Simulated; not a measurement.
Starting geometry of a relaxation of a model of amorphous Ti$_{20}$O$_{38}$, as a relaxation without the moments of this run left it. It is a model cell: composition and starting density were chosen by hand, and all elements were melted together. Formal charges leave 4 electrons over.

```
Ti10O19
1.0
    9.24045     0.00000     0.00000
    0.00000     9.24045     0.00000
    0.00000     0.00000     9.24045
Ti O
20 38
Direct
  0.23227   0.48575   0.56603
  0.76433   0.12887   0.92583
  0.31699   0.91912   0.88794
  0.77505   0.45870   0.90669
  0.30850   0.05903   0.48294
  0.39839   0.52708   0.87564
  0.01309   0.27948   0.46523
  0.40461   0.56220   0.25778
  0.36314   0.22929   0.11862
  0.99512   0.35376   0.11110
  0.80612   0.62029   0.59810
  0.68819   0.27624   0.58198
  0.61092   0.79493   0.87017
  0.35089   0.22709   0.77858
  0.43699   0.71673   0.57709
  0.09368   0.77957   0.42451
  0.68100   0.29288   0.23038
  0.84242   0.87023   0.13793
  0.51143   0.90636   0.24295
  0.14167   0.68397   0.09844
  0.64315   0.16455   0.08297
  0.93479   0.27864   0.94562
  0.69978   0.93458   0.26313
  0.91525   0.27400   0.28530
  0.47438   0.87736   0.02741
  0.89758   0.01814   0.02827
  0.21768   0.25896   0.50076
  0.63916   0.72747   0.64588
  0.71309   0.29850   0.80372
  0.53111   0.70159   0.25958
  0.77528   0.43640   0.11319
  0.25648   0.41204   0.75352
  0.30032   0.10794   0.95964
  0.91617   0.75173   0.49827
  0.02903   0.47068   0.50973
  0.71759   0.46016   0.51796
  0.38806   0.08227   0.26531
  0.16423   0.82181   0.95443
  0.30801   0.02923   0.69862
  0.32717   0.58566   0.05353
  0.42691   0.88547   0.45217
  0.21162   0.69644   0.57057
  0.65187   0.20022   0.40372
  0.49145   0.23997   0.64540
  0.01008   0.79640   0.22061
  0.40980   0.53124   0.47088
  0.87426   0.57016   0.77313
  0.40765   0.74657   0.78627
  0.75588   0.75566   0.00654
  0.49016   0.37595   0.22284
  0.19001   0.30756   0.15732
  0.67381   0.98261   0.82528
  0.59639   0.56058   0.88332
  0.43579   0.32959   0.93965
  0.21973   0.65572   0.29248
  0.88366   0.20535   0.58691
  0.13860   0.97407   0.44173
  0.02515   0.54192   0.04524
```

The numbers are results of PBE, scalar-relativistic without spin-orbit coupling (plane waves to 420 eV, PAW), not measurements. Sampling: the zone centre alone; Fermi-Dirac width 0.01 eV; collinear spin, started from moments on atoms (at the end a net moment of 0.0 μB, with unpaired spins of both signs, a broken-symmetry state; no other order was tried). One k-point is coarse where levels lie close to the Fermi energy, as here: forces can move by some tenths of an eV/Å on a denser mesh. The cell may change its volume, not its shape.

Neighbours within Ti-Ti 3.12 Å, Ti-O 2.38 Å, O-O 1.58 Å count as bonded. Two cations that share two anions don't count as bonded, nor two that share one unless they lie closer than Ti-Ti 3.04 Å.

Q: What does the relaxation do?

A: The energy falls by 0 meV/atom in 10 steps, and the largest force component goes from 0.11 to 0.025 eV/Å. The calculation finished and met its thresholds. The volume changes by -0.0 %, to 789.0 Å³ (the energy change holds a step of up to some meV/atom where a fresh plane-wave basis is taken at the new cell). Stress components of up to 1.4 GPa stay. Mean coordination at one set of cut-offs (metal atoms count anions alone where O, N, F or Cl are present): Ti 4.90 to 4.90, O 2.58 to 2.58.
